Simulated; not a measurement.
Consider a (10-10) superlattice of 4 layers of GaP and 4 of CdO (both in the wurtzite type), in-plane lattice that of CdO; the cell holds Ga8P8Cd8O8 (GaP and CdO held in this type, which need not be the stable form).

Levels used, each named beside its values: PBE (plane waves to 420 eV, PAW). Geometries and values that name no level are of the first. Values have no spin–orbit coupling; PBE gaps are too small against experiment, so bands that overlap in PBE need not mean a metal. Its k-point mesh 9×5×1, Fermi–Dirac width 0.01 eV.

Task: Predict its period and PBE gap.

Result: 
| Item | Result |
|---|---|
| period | 26.77 Å |
| in-plane lattice vector | 3.670 Å |
| strain of bulk GaP held on this lattice, in plane and along the normal | -5.46 and -9.37 %, then +4.97 % |
| PBE gap of the superlattice over the mesh and listed points off it | closed, bands overlapping by 0.2 eV |
